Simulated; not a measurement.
# Effect of uniaxial strain ε_zz = −2.40 % on Ag2O

Take Ag$_{2}$O (space group Pn-3m, No. 224; a = 4.812 Å) as the base. Axes: x, y, z lie along the cube axes.

Perturbation: the cell is compressed by 2.40 % along z with no lateral relaxation; the atoms relax in the strained cell.

Computed with PBE/PAW, spin-orbit coupling left out. Γ-centred 7×7×7 mesh, Fermi–Dirac width 0.05 eV.

The space group becomes P4_2/nnm (No. 134) (base: Pn-3m (No. 224)) and the shortest interatomic distance falls by 0.017 Å, from 2.084 Å to 2.067 Å. The energy grows by 2.5 meV/atom and the pressure (mean of the normal stresses, compression positive) goes from zero to 1.8 GPa. The band gap is still zero and the stress (xx, yy, zz, yz, xz, xy; compression positive) amounts to (1.8, 1.8, 1.8, 0.0, 0.0, 0.0) GPa (rough).

Without a gap, meshes like the base's 7×7×7 leave anisotropic stresses uncertain by several tenths of a GPa, and small strain energies with them. Stability against distortions was not tested. No Hubbard U is applied, and correlation can decide whether such a compound is a metal. All final runs are without spin polarisation. A zero or small gap of Ag2O can be the functional's error rather than a property of the material.
